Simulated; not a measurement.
S on the 1x1 (0001) surface of hexagonal WC (cut with top plane W), one in a 2x2 cell, energies for each (29.6 Å²). Energies are against ⅛ S8(g), without zero-point or thermal terms; each row is named by its start.

Host crystal: hexagonal WC, a metal or without a clear band gap (PBE).

Computed with PBE (plane waves to 420 eV, PAW).

Set-up: 29 atoms, 8.4 Å thick at the start under the adsorbate (thin: gaps and levels are the slab's own); mesh 6x6x1; 0.1 eV smearing; dipole correction on; 12 atoms held, the rest relaxed; each run with such symmetry as its start has; spin where the adsorbate may keep a moment, no spin-orbit, no U, no dispersion correction.

A negative adsorption energy means that the adsorbate is more stable on the surface than in its reference. Starts that drift may end in the same place. Heights count from the host atoms within 0.3 Å of the top one.

| starting site | E_ads (eV) | height (Å) | nearest host atom (Å) | bonded to | Δ work function (eV) | lateral drift (Å) | moment (μB) |
|---|---|---|---|---|---|---|---|
| top W | -0.94 | 2.32 | W 2.20 | W | ? | 0.0 | 0.0 |
| over C at depth 1.4 Å | -3.51 | 1.72 | W 2.43 | 3 W | 0.13 | 0.0 | – |
| hollow W-W-W | -2.69 | ? | W 2.46 | 3 W | 0.30 | 0.0 | – |
| bridge W-W (span 2.9 Å) | -3.51 | 1.72 | W 2.43 | 3 W | 0.13 | 0.8 | – |

Problem. Complete the blanks.

Solution. 
- top W, Δ work function (eV): 0.34
- hollow W-W-W, height (Å): 1.77
